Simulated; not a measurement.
A computed series for SnS2: response to strain

Take SnS2 in the CdI2 type structure (space group P-3m1, No. 164; a = 3.6694 Å, c = 5.8062 Å; layered, stacked along the Cartesian z axis) as the base. Axes: x lies along a and z along c of the hexagonal cell.

Strains are applied to the cell and any free atomic positions relax; under biaxial strain the out-of-plane vector relaxes too.

Levels (PAW): PBE-D3(BJ) (420 eV, no spin-orbit coupling); r2SCAN+rVV10 (500 eV, no spin-orbit coupling).

The base cell above is that of PBE-D3(BJ); each level relaxes its own structures.

Notes on the quantities. pressure: mean of the normal stresses, compression positive.

```tsv
case	pressure, PBE-D3(BJ)	pressure, r2SCAN+rVV10
biaxial strain −2.00 %, plane normal [001], relaxed out of plane	21.3 kbar	23.6 kbar
biaxial strain −1.95 %, plane normal [001], relaxed out of plane	20.7 kbar	22.9 kbar
biaxial strain +1.08 %, plane normal [001], relaxed out of plane	-10.0 kbar	-11.2 kbar
isotropic strain −2.15 %	33.9 kbar	35.1 kbar
isotropic strain −1.71 %	26.0 kbar	27.0 kbar
uniaxial strain ε_xx = −5.64 %	38.5 kbar	41.2 kbar
uniaxial strain ε_xx = +4.16 %	-20.9 kbar	-22.1 kbar
uniaxial strain ε_yy = −3.01 %	18.9 kbar	20.2 kbar
uniaxial strain ε_zz = −4.68 %	12.4 kbar	11.4 kbar
uniaxial strain ε_zz = +1.34 %	-2.3 kbar	-2.0 kbar
strain tensor (xx, yy, zz, yz, xz, xy) = (−1.17, +0.31, −0.29, −0.30, +1.54, +0.27) %	6.0 kbar	6.2 kbar
tensor shear ε_xy = +0.94 %	0.1 kbar	0.1 kbar
```

The two levels differ by at most about 2.7 kbar. They put the cases in the same order.

Whether these cells are dynamically stable was not tested.
